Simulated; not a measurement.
Consider a 16-atom cell of K(Cl,Br) started in the rock salt structure, site fractions Cl 0.500, Br 0.500, short-range order -0.17 among the nearest mixed sites of the first mixed sublattice (0 is random, a negative value favours unlike neighbours), space group Imma at the end, an ordered arrangement that its symmetry holds. Its start, which is already relaxed and which the run leaves all but unchanged:

```xyz
16
Lattice="0.0006 6.5410 6.5401 6.5408 0.0000 6.5408 6.5401 6.5410 0.0006" Properties=species:S:1:pos:R:3 pbc="T T T"
K      0.0452     0.0000    -0.0452
K      3.2701     3.2263     0.0003
K      3.3138     0.0000     3.2270
K      6.5404     3.2263     3.2707
K      0.0003     3.3148     3.2701
K      3.2270     6.5410     3.3138
K      3.2707     3.3148     6.5404
K      6.4956     6.5410     6.5860
Cl     3.2704     3.2705     3.2704
Br     6.5404     6.5410     3.2707
Br     6.5408     3.2705     6.5408
Br     9.8108     6.5410     6.5411
Cl     3.2707     6.5410     6.5404
Br     6.5408     9.8116     6.5408
Cl     6.5411     6.5410     9.8108
Cl     9.8111     9.8116     9.8111
```

Calculation: PBE (plane waves to 420 eV, PAW). Spin–orbit coupling is left out; PBE gaps are too small against experiment. Its k-point mesh 4×4×4, Fermi–Dirac width 0.01 eV.

Task: Work out the volume per atom and the bond lengths from the structure above, and predict the alloy's PBE gap.

Result: volume per atom: 34.97 Å³
Br–K bonds (within 1.22 times the sum of covalent radii): 3.293 Å on average, from 3.270 to 3.316 (24)
Cl–K bonds (within 1.22 times the sum of covalent radii): 3.248 Å on average, from 3.225 to 3.271 (24)
PBE gap over the mesh and listed points off it: 4.55 eV
